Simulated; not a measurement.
MgH2 (rutile type), cell Mg24H48, at 150 K and a fixed volume of 10.28 Å³/atom (total pressure 0.6 GPa in the classical run, on this k-sampling). These are PBE (plane waves, PAW) values and carry that method's errors. k-points: Γ only. The nuclei were sampled twice by Langevin dynamics: as classical particles (1.8 ps), and as quantum particles by path-integral MD with a ring of 15 beads (0.6 ps). The classical run's thermal shifts were scaled from its mean of 150 K to the target. k_BT = 12.9 meV.

```tsv
quantity	classical nuclei	quantum nuclei
kinetic energy of the nuclei (meV/atom)	19	(withheld)
potential energy above the static lattice (meV/atom)	(withheld)	68
pressure above the static lattice's (GPa)	(withheld)	(withheld)
U_iso of H (mean-square displacement along one axis)	(withheld)	(withheld)
H-Mg bond: mean and spread (Å)	(withheld)	(withheld)
shift of the gap at the cell's Γ point from the static lattice (meV)	(withheld)	(withheld)
```

Q: Complete the blanks.

A: 
- kinetic energy of the nuclei (meV/atom), quantum nuclei: 69
- potential energy above the static lattice (meV/atom), classical nuclei: 19
- pressure above the static lattice's (GPa), classical nuclei: 0.46
- pressure above the static lattice's (GPa), quantum nuclei: 1.86 ± 0.01
- U_iso of H (mean-square displacement along one axis), classical nuclei: 0.0066 Å²
- U_iso of H (mean-square displacement along one axis), quantum nuclei: 0.021 Å²
- H-Mg bond: mean and spread (Å), classical nuclei: 1.961, 0.066
- H-Mg bond: mean and spread (Å), quantum nuclei: 1.970, 0.129
- shift of the gap at the cell's Γ point from the static lattice (meV), classical nuclei: -380
- shift of the gap at the cell's Γ point from the static lattice (meV), quantum nuclei: -850
